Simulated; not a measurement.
The reference is an ordered model of ZnInGaO₄ (space group R3m, No. 160), with Ga and Zn in separate layers; in the real crystal they share the same sites at random.

```
CELL_PARAMETERS angstrom
      1.65551     0.95581     8.58742
     -1.65551     0.95581     8.58742
      0.00000    -1.91161     8.58742
ATOMIC_POSITIONS crystal
  In 0.99693 0.99693 0.99693
  Ga 0.21290 0.21290 0.21290
  Zn 0.78126 0.78126 0.78126
  O  0.13652 0.13652 0.13652
  O  0.87896 0.87896 0.87896
  O  0.28862 0.28862 0.28862
  O  0.70480 0.70480 0.70480
```

Cartesian axes are those of the cell as printed.

Level of theory: r2SCAN/PAW, scalar-relativistic without spin-orbit coupling, earlier PAW set.

One thing is altered: tensor shear ε_xy = −0.50 % (engineering shear γ = -0.0100), atoms relaxed at fixed cell.

Task: Predict the stress tensor and what it implies for the stiffness.

Result: Stress of the strained cell less that of the base (GPa, compression positive):
```
  -0.01    0.59   -0.09
   0.59    0.01    0.00
  -0.09    0.00    0.00
```

Then −Δσ/γ with γ = 2ε = -0.0100 gives relaxed-ion elastic constants: C66 ≈ 59 GPa.

Stability against distortions was not tested.
